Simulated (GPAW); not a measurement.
Short convergence ladders for Mo (Im-3m, 1 atom in the cell)

```
Mo
1.0
   -1.56713     1.56713     1.56713
    1.56713    -1.56713     1.56713
    1.56713     1.56713    -1.56713
Mo
1
Direct
  0.00000   0.00000   0.00000
```

Base method: LDA (Perdew-Wang 92), GPAW PAW datasets LDA (gpaw-data 1.0.1) (plane waves; GPAW).

Base settings: mode = pw; ecut = 550 eV; xc = LDA; kpts = 11 11 11; mesh shift (steps) = 0 0 0; occupations.name = fermi-dirac; occupations.width = 0.1 eV; nbands = -9; convergence.forces = 0.001 eV/Å; symmetry.symmorphic = false.

The count of work is k-points × plane waves × bands × iterations; it is no time. Core times come from one kind of shared machine, to one figure; runs under 30 s give none.

**The width of Fermi-Dirac smearing**

In this ladder: kpts = 18 18 18.

Narrow widths need finer meshes than wide ones, so the last steps can hold mesh noise.

Only quantities that move along the ladder and can be compared are tabulated; pressure is left out, as mesh noise rules it at narrow widths, and forces are zero by symmetry.

| occupations.width | free energy less the last step's (meV/atom) | energy extrapolated to zero width less the last step's (meV/atom) |
|---|---|---|
| 1 eV | -1516.31 | 137.40 |
| 0.5 eV | -316.07 | 41.60 |
| 0.3 eV | -101.20 | 6.85 |
| 0.2 eV | -41.86 | 1.90 |
| 0.1 eV | -7.83 | 0.89 |
| 0.05 eV | 0.00 | 0.00 |

Widest occupations.width that holds the energy extrapolated to zero width within 1 meV/atom: not settled: the last two steps still differ by 0.89 meV/atom, over half the tolerance, so the ladder does not show it.

Widest occupations.width that holds the free energy within 5 meV/atom: not settled: the last two steps still differ by 7.8 meV/atom, over half the tolerance, so the ladder does not show it.

The extrapolation to zero width removes most of the smearing's effect on the energy.

**The width of Methfessel-Paxton smearing**

In this ladder: kpts = 18 18 18; occupations.name = methfessel-paxton; occupations.order = 1.

Narrow widths need finer meshes than wide ones, so the last steps can hold mesh noise.

Only quantities that move along the ladder and can be compared are tabulated; pressure is left out, as mesh noise rules it at narrow widths, and forces are zero by symmetry.

| occupations.width | free energy less the last step's (meV/atom) |
|---|---|
| 0.5 eV | 2.31 |
| 0.3 eV | 1.72 |
| 0.2 eV | 0.95 |
| 0.1 eV | 0.03 |
| 0.05 eV | 0.00 |

Widest occupations.width that holds the free energy within 0.5 meV/atom of the last step, with all finer ones: 0.1 eV; the step before is off by 0.95 meV/atom.

**The mesh under tetrahedron occupations**

In this ladder: occupations.name = improved-tetrahedron-method; occupations.width is unset, as this method has no smearing width.

Only quantities that move along the ladder and can be compared are tabulated.

| kpts | free energy less the last step's (meV/atom) | pressure (GPa) | count of work / last | core time / last (rough) |
|---|---|---|---|---|
| 6 6 6 | -3.46 | -6.62 | 0.014 | – |
| 8 8 8 | 4.43 | -6.08 | 0.023 | – |
| 9 9 9 | 2.61 | -6.45 | 0.030 | – |
| 12 12 12 | -1.05 | -6.78 | 0.063 | – |
| 14 14 14 | 4.18 | -6.82 | 0.090 | – |
| 18 18 18 | 0.92 | -6.96 | 0.18 | 0.2 |
| 22 22 22 | -0.08 | -7.04 | 0.31 | 0.3 |
| 28 28 28 | 0.29 | -7.09 | 0.54 | 0.4 |
| 34 34 34 | 0.00 | -7.13 | 1.0 | 1 |

Coarsest kpts that holds the free energy within 2 meV/atom of the last step, with all finer ones: 18 18 18, at 0.18 of the last step's count of work and about 0.2 of the last step's time; the step before is off by 4.2 meV/atom.

Coarsest kpts that holds the pressure within 0.2 GPa of the last step, with all finer ones: 18 18 18, at 0.18 of the last step's count of work and about 0.2 of the last step's time; the step before is off by 0.31 GPa.

Two neighbours can agree and both be off: 12 12 12 and 14 14 14 differ by 0.04 GPa in the pressure, yet both lie more than 0.3 GPa from the last step.

On the base run: the starting cell has typed, rounded lattice constants, without a prior relaxation at this level. Its lattice was rescaled by up to half a per cent. Spin polarisation is off. In the base run, with a pressure of about -7 GPa the cell is away from its equilibrium volume at this level.

Left out of this page: 4 runs of the series outside the window shown, repeating another row's setting, or not comparable; 1 run of the series unsound by tests on forces, stress, charge or solver warnings.
